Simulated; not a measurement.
Input and output of a relaxation of cell and atoms for TaN (P-62m, 6 atoms in the cell).

Level of theory: PBEsol, default PAW files made with PBE (plane waves).

The change in words: atoms on their sites; basis.ecutwfc: 420 eV → 840 eV; relax: default → cell and atoms. Reference geometry:
```
TaN
1.0
    5.23454     0.00000     0.00000
   -2.61727     4.53325     0.00000
    0.00000     0.00000     2.92932
Ta N
3 3
Cartesian
  0.00000   0.00000   0.05000
  0.00000   3.02217   1.46466
  2.61727   1.51108   1.46466
  2.05398   0.00000   0.00000
  1.59028   2.75445   0.00000
 -1.02699   1.77880   0.00000
```

Reference input (self-consistent single point, DFT, PBEsol, plane waves, default PAW files made with PBE): basis.ecutwfc = 420 eV; kpoints.mp_grid.grid = 5 5 8; hamiltonian.xc = pbesol; hamiltonian.pseudopotentials = {kind: paw} (the program's default PAW files); scf.occupations.method = fermi_dirac; scf.occupations.width = 0.1 eV. This run's input differs from it in these lines:

Input:
```diff
@@ -6,3 +6,3 @@
   atoms:
-    - { symbol: Ta, position: [0.00000000, 0.00000000, 0.01706900] }
+    - { symbol: Ta, position: [0.00000000, 0.00000000, 0.00000000] }
     - { symbol: Ta, position: [0.33333300, 0.66666700, 0.50000000] }
@@ -13,3 +13,3 @@
 basis:
-  ecutwfc: 420.0
+  ecutwfc: 840.0
 kpoints:
@@ -21,2 +21,4 @@
   occupations: { method: fermi_dirac, width: 0.1 }
+relax:
+  cell: {}
 output:
```

Log, with long lists cut:

```
   [... SCF lines of the steps left out ...]
relax step   1: F+E_penalty+E_count = -30562.94287295 eV  Δ(F+E_penalty+E_count) = +0.000e0 eV  max|allowed force component| = 5.873e-2 eV/Å  Δτ_max = 0.0000 Å  P = -10.089 GPa  Ω = 69.511 Å³  (7 SCF iters, dr2 threshold 1.00e-7 eV, accepted)
relax step   2: F+E_penalty+E_count = -30562.99830604 eV  Δ(F+E_penalty+E_count) = -5.543e-2 eV  max|allowed force component| = 6.756e-2 eV/Å  Δτ_max = 0.0019 Å  P = +5.152 GPa  Ω = 66.311 Å³  energy of the carried Pulay correction = +1.026e-4 eV  [...]
relax step   3: F+E_penalty+E_count = -30563.01435411 eV  Δ(F+E_penalty+E_count) = -1.605e-2 eV  max|allowed force component| = 1.868e-2 eV/Å  Δτ_max = 0.0034 Å  P = -0.140 GPa  Ω = 67.296 Å³  energy of the carried Pulay correction = +7.019e-5 eV  [...]
relax step   4: F+E_penalty+E_count = -30563.01520915 eV  Δ(F+E_penalty+E_count) = -8.550e-4 eV  max|allowed force component| = 2.775e-3 eV/Å  Δτ_max = 0.0020 Å  P = +0.002 GPa  Ω = 67.287 Å³  energy of the carried Pulay correction = +7.047e-5 eV  [...]
relax step   5: F+E_penalty+E_count = -30563.01513519 eV  Δ(F+E_penalty+E_count) = +7.396e-5 eV  max|allowed force component| = 2.787e-3 eV/Å  Δτ_max = 0.0000 Å  P = +0.004 GPa  Ω = 67.287 Å³  stress off target by 7.83e-3 GPa  SCF on the basis [...]
basis re-selected at this cell: Δ(F+E_penalty+E_count) = +7.396e-5 eV, ΔP = +0.002 GPa vs the last step
the relaxation is at rest under the 12 symmetry operations that the run kept from its start: a minimum is not shown …
Stability not checked: this state was not tested for a lower state beside it, because too few of the mixer's solves of this state at the end of the SCF gave a …
Free energy (F): -30563.015135 eV
Internal energy: -30562.988956 eV  (E = F + TS)
   [... lines left out ...]
Fermi energy:    19.935439 eV
  cell:  # Å, volume = 67.2870 Å³
   [... lines left out ...]
    - { symbol: Ta, position: [0.33333333333333326, 0.6666666666666665, 0.4999999999999999] }
    - { symbol: Ta, position: [0.6666666666666665, 0.33333333333333326, 0.4999999999999999] }
    - { symbol: N, position: [0.39301027092072877, -1.5944456146578273e-20, 0.0] }
    - { symbol: N, position: [0.6069897290792711, 0.6069897290792711, 0.0] }
    - { symbol: N, position: [-2.7755575615628914e-17, 0.3930102709207287, 0.0] }
```

The run converged. 

Summary of the result:
| Property | Value |
|---|---|
| Free energy E − TS (on the zero of these files) | -30563.0151 eV |
| Fermi level (on the code's own zero) | 19.94 eV |
| Pressure | 0.00 GPa |
| Largest force (vector length) | 0.003 eV/Å |
| Final cell | a = b = 5.1814 Å, c = 2.8940 Å, α = β = 90.00°, γ = 120.00° |
| Final volume per atom | 11.21 Å³ |
| Relaxation steps | 5 |

The starting cell comes from a database of computed structures (which also holds hypothetical and non-ambient phases and stackings), without a prior relaxation at this level. Its lattice was rescaled by up to half a per cent. Spin polarisation is off. The relaxation keeps the symmetry of its start, so its end need not be a minimum. The program's pressure includes its estimate of the finite-basis (Pulay) stress.

Cost on one core of a shared machine: roughly 70 s.
